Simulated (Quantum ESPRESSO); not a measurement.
**Input and output of a self-consistent single point for CoPd3 (Pm-3m, 4 atoms in the cell) (Quantum ESPRESSO)**

Level of theory: PBEsol, PSlibrary PAW (PBE) pseudopotentials (plane waves; Quantum ESPRESSO).

This input was run:

```fortran
&CONTROL
 calculation = 'scf'
 prefix = 'run'
 outdir = './work'
 pseudo_dir = './'
 verbosity = 'high'
 tprnfor = .true.
 tstress = .true.
/
&SYSTEM
 ibrav = 0
 nat = 4
 ntyp = 2
 ecutwfc = 50
 ecutrho = 600
 occupations = 'smearing'
 smearing = 'fermi-dirac'
 degauss = 0.0073499
 nspin = 2
 starting_magnetization(1) = 0.333
 starting_magnetization(2) = 0.100
 input_dft = 'pbesol'
/
&ELECTRONS
 conv_thr = 1e-10
 mixing_beta = 0.3
/
ATOMIC_SPECIES
Co    58.9332  Co.pbe-n-kjpaw_psl.1.0.0.UPF
Pd   106.4200  Pd.pbe-n-kjpaw_psl.1.0.0.UPF
ATOMIC_POSITIONS {crystal}
Co    0.0000000000    0.0000000000    0.0000000000
Pd    0.0000000000    0.5000000000    0.5000000000
Pd    0.5000000000    0.0000000000    0.5000000000
Pd    0.5000000000    0.5000000000    0.0000000000
K_POINTS {automatic}
9 9 9  0 0 0
CELL_PARAMETERS {angstrom}
   3.8938790000     0.0000000000     0.0000000000
   0.0000000000     3.8938790000     0.0000000000
   0.0000000000     0.0000000000     3.8938790000
```

The program printed (abridged):

```
     file Co.pbe-n-kjpaw_psl.1.0.0.UPF: wavefunction(s)  4S 3D renormalized
     file Pd.pbe-n-kjpaw_psl.1.0.0.UPF: wavefunction(s)  5S 4D renormalized

     Message from routine setup:
     using ibrav=0 with symmetry is DISCOURAGED, use correct ibrav instead
     G-vector sticks info
     --------------------
     sticks:   dense  smooth     PW     G-vecs:    dense   smooth      PW
     Sum        2593     869    253                98985    19093    3071

     bravais-lattice index     =            0
     lattice parameter (alat)  =       7.3584  a.u.
     unit-cell volume          =     398.4226 (a.u.)^3
     number of atoms/cell      =            4
     number of atomic types    =            2
     number of electrons       =        39.00
     number of Kohn-Sham states=           24
     kinetic-energy cutoff     =      50.0000  Ry
     charge density cutoff     =     600.0000  Ry
     scf convergence threshold =      1.0E-10
     mixing beta               =       0.3000
     number of iterations used =            8  plain     mixing
     Exchange-correlation= PBESOL
                           (   1   4  10   8   0   0   0)

     crystal axes: (cart. coord. in units of alat)
               a(1) = (   1.000000   0.000000   0.000000 )
               a(2) = (   0.000000   1.000000   0.000000 )
               a(3) = (   0.000000   0.000000   1.000000 )

     reciprocal axes: (cart. coord. in units 2 pi/alat)
               b(1) = (  1.000000  0.000000  0.000000 )
               b(2) = (  0.000000  1.000000  0.000000 )
               b(3) = (  0.000000  0.000000  1.000000 )

     ./Co.pbe-n-kjpaw_psl.1.0.0.UPF
     Pseudo is Projector augmented-wave + core cor, Zval =  9.0
     Shape of augmentation charge: PSQ
     Using radial grid of 1193 points,  6 beta functions with:
     Q(r) pseudized with 0 coefficients

     ./Pd.pbe-n-kjpaw_psl.1.0.0.UPF
   [... lines left out ...]
         2        Pd     tau(   2) = (   0.0000000   0.5000000   0.5000000  )
         3        Pd     tau(   3) = (   0.5000000   0.0000000   0.5000000  )
         4        Pd     tau(   4) = (   0.5000000   0.5000000   0.0000000  )

   Crystallographic axes

     site n.     atom                  positions (cryst. coord.)
         1        Co     tau(   1) = (  0.0000000  0.0000000  0.0000000  )
         2        Pd     tau(   2) = (  0.0000000  0.5000000  0.5000000  )
         3        Pd     tau(   3) = (  0.5000000  0.0000000  0.5000000  )
         4        Pd     tau(   4) = (  0.5000000  0.5000000  0.0000000  )

     number of k points=    35  Fermi-Dirac smearing, width (Ry)=  0.0073
                       cart. coord. in units 2pi/alat
        k(    1) = (   0.0000000   0.0000000   0.0000000), wk =   0.0013717
        k(    2) = (   0.0000000   0.0000000   0.1111111), wk =   0.0082305
        k(    3) = (   0.0000000   0.0000000   0.2222222), wk =   0.0082305
   [... 32 lines left out ...]

     Dense  grid:    98985 G-vectors     FFT dimensions: (  60,  60,  60)

     Smooth grid:    19093 G-vectors     FFT dimensions: (  36,  36,  36)

     Initial potential from superposition of free atoms

     starting charge      38.9980, renormalised to      39.0000
     Self-consistent Calculation

     iteration #  1     ecut=    50.00 Ry     beta= 0.30
     Davidson diagonalization with overlap

---- Real-time Memory Report at c_bands before calling an iterative solver
           372 MiB given to the printing process from OS
           135 MiB allocation reported by mallinfo(arena+hblkhd)
------------------
     ethr =  1.00E-02,  avg # of iterations =  2.0

     total energy              =   -1136.74114035 Ry
     estimated scf accuracy    <       3.68313705 Ry

     total magnetization       =     2.20 Bohr mag/cell
     absolute magnetization    =     2.20 Bohr mag/cell

     iteration #  2     ecut=    50.00 Ry     beta= 0.30
     Davidson diagonalization with overlap

---- Real-time Memory Report at c_bands before calling an iterative solver
           448 MiB given to the printing process from OS
           165 MiB allocation reported by mallinfo(arena+hblkhd)
------------------
     ethr =  9.44E-03,  avg # of iterations =  4.1

     total energy              =   -1136.94680153 Ry
   [... lines left out ...]
           457 MiB given to the printing process from OS
           175 MiB allocation reported by mallinfo(arena+hblkhd)
------------------
     ethr =  4.38E-13,  avg # of iterations =  2.1

     total energy              =   -1138.26273379 Ry
     estimated scf accuracy    <          2.5E-10 Ry

     total magnetization       =     3.08 Bohr mag/cell
     absolute magnetization    =     3.30 Bohr mag/cell

     iteration # 21     ecut=    50.00 Ry     beta= 0.30
     Davidson diagonalization with overlap

---- Real-time Memory Report at c_bands before calling an iterative solver
           457 MiB given to the printing process from OS
           175 MiB allocation reported by mallinfo(arena+hblkhd)
------------------
     ethr =  4.38E-13,  avg # of iterations =  1.5

     Magnetic moment per site  (integrated on atomic sphere of radius R)
     atom   1 (R=0.292)  charge=  7.8433  magn=  2.1472
     atom   2 (R=0.292)  charge=  8.4753  magn=  0.3422
     atom   3 (R=0.292)  charge=  8.4753  magn=  0.3422
     atom   4 (R=0.292)  charge=  8.4753  magn=  0.3422
     End of self-consistent calculation

 ------ SPIN UP ------------

          k = 0.0000 0.0000 0.0000 (  2373 PWs)   bands (ev):

     5.5901   7.4462   7.9906   7.9906   8.0861   8.0861   8.0861  10.1088
    10.1088  10.1088  11.3321  11.3321  12.2540  12.2540  12.2540  12.3419
    12.3419  12.7808  13.1138  13.1138  13.1138  15.7861  15.7861  15.7861

     occupation numbers
     1.0000   1.0000   1.0000   1.0000   1.0000   1.0000   1.0000   1.0000
     1.0000   1.0000   1.0000   1.0000   0.9998   0.9998   0.9998   0.9994
     0.9994   0.9565   0.4402   0.4402   0.4402   0.0000   0.0000   0.0000

          k = 0.0000 0.0000 0.1111 (  2397 PWs)   bands (ev):

     5.7339   7.5339   8.0390   8.0845   8.1365   8.1604   8.1604  10.0439
    10.1627  10.1627  11.2735  11.3521  12.0312  12.0312  12.2350  12.2506
    12.3117  12.6930  12.8180  12.8180  13.1139  15.0933  16.2990  16.2990

     occupation numbers
     1.0000   1.0000   1.0000   1.0000   1.0000   1.0000   1.0000   1.0000
     1.0000   1.0000   1.0000   1.0000   1.0000   1.0000   0.9998   0.9998
     0.9996   0.9814   0.9381   0.9381   0.4398   0.0000   0.0000   0.0000

   [... 33 blocks of this kind left out ...]

 ------ SPIN DOWN ----------

          k = 0.0000 0.0000 0.0000 (  2373 PWs)   bands (ev):

     5.6514   7.5976   8.3789   8.3789   8.4382   8.4382   8.4382  10.8219
    10.8219  10.8219  12.1689  12.1689  13.0292  13.4105  13.4105  13.4105
    13.5093  13.5093  13.8014  13.8014  13.8014  15.8475  15.8475  15.8475

     occupation numbers
     1.0000   1.0000   1.0000   1.0000   1.0000   1.0000   1.0000   1.0000
     1.0000   1.0000   0.9999   0.9999   0.6469   0.0389   0.0389   0.0389
     0.0148   0.0148   0.0008   0.0008   0.0008   0.0000   0.0000   0.0000

          k = 0.0000 0.0000 0.1111 (  2397 PWs)   bands (ev):

     5.7956   7.6855   8.4149   8.4825   8.4861   8.5120   8.5120  10.7542
    10.8537  10.8537  12.0779  12.1898  12.9355  13.0139  13.0139  13.4106
    13.4366  13.4684  13.6168  13.6168  13.8011  15.1848  16.4392  16.4392

     occupation numbers
     1.0000   1.0000   1.0000   1.0000   1.0000   1.0000   1.0000   1.0000
   [... lines left out ...]
     the Fermi energy is    13.0898 ev
!    total energy              =   -1138.26273379 Ry
   [... lines left out ...]

     The total energy is F=E-TS. E is the sum of the following terms:
     one-electron contribution =      25.13964836 Ry
     hartree contribution      =      38.46384583 Ry
     xc contribution           =     -96.49527714 Ry
     ewald contribution        =    -237.15661236 Ry
     one-center paw contrib.   =    -868.19848739 Ry
      -> PAW hartree energy AE =     237.11064411 Ry
      -> PAW hartree energy PS =    -236.44658812 Ry
      -> PAW xc energy AE      =    -965.33306611 Ry
      -> PAW xc energy PS      =      96.47052274 Ry
      -> total E_H with PAW    =      39.12790182 Ry
      -> total E_XC with PAW   =    -965.35782052 Ry

     total magnetization       =     3.08 Bohr mag/cell
     absolute magnetization    =     3.30 Bohr mag/cell

     convergence has been achieved in  21 iterations

     Forces acting on atoms (cartesian axes, Ry/au):

     atom    1 type  1   force =     0.00000000    0.00000000    0.00000000
   [... zero for the other atoms too ...]

     Total force =     0.000000     Total SCF correction =     0.000000

          total   stress  (Ry/bohr**3)                   (kbar)     P=     -116.41
  -0.00079132   0.00000000   0.00000000         -116.41        0.00        0.00
   0.00000000  -0.00079132   0.00000000            0.00     -116.41        0.00
   0.00000000   0.00000000  -0.00079132            0.00        0.00     -116.41

   JOB DONE.
```

The run converged in 21 iterations.

The starting cell comes from a database of computed structures (which also holds hypothetical and non-ambient phases and stackings), without a prior relaxation at this level. Its lattice was rescaled by a random factor within 2.5 % of one. The magnetic order is the one reached from the typed start; others were not searched systematically. With a pressure of about -12 GPa the cell is away from its equilibrium volume at this level.

Cost on one core of a shared machine: roughly 7 min.
